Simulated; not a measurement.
Total g(r) from a molecular-dynamics run [in the run: 2×2×2 k-points, which a denser mesh shifts by 0.1 GPa in pressure and 0.04 eV/Å in forces]. Computed with PBE (plane waves, PAW).

```
r (Å) | g(r)
     1.02 |  0.00
     1.14 |  0.00
     1.26 |  0.00
     1.38 |  0.00
     1.50 |  0.00
     1.62 |  0.00
     1.74 |  0.00
     1.86 |  0.00
     1.98 |  0.00
     2.10 |  0.00
     2.22 |  0.00
     2.34 |  0.00
     2.46 | # 0.09
     2.58 | #### 0.61
     2.70 | ############## 1.98
     2.82 | ########################## 3.69
     2.94 | ############################## 4.21
     3.06 | ######################## 3.39
     3.18 | ############# 1.76
     3.30 | ##### 0.75
     3.42 | ## 0.31
     3.54 | # 0.11
     3.66 | # 0.09
     3.78 | # 0.19
     3.90 | ### 0.41
     4.02 | ##### 0.69
     4.14 | ####### 0.94
```

Which system gave this curve?
A. Al3Sc (Cu3Au type, fully ordered), crystal, 1210 K
B. GaSi15, liquid, 1409 K (no melting point cited, so perhaps supercooled)
C. Pd (fcc), crystal, 1482 K
D. CoSi (B20 type), crystal, 292 K, 9.7 GPa

A, Al3Sc (Cu3Au type, fully ordered), crystal, 1210 K
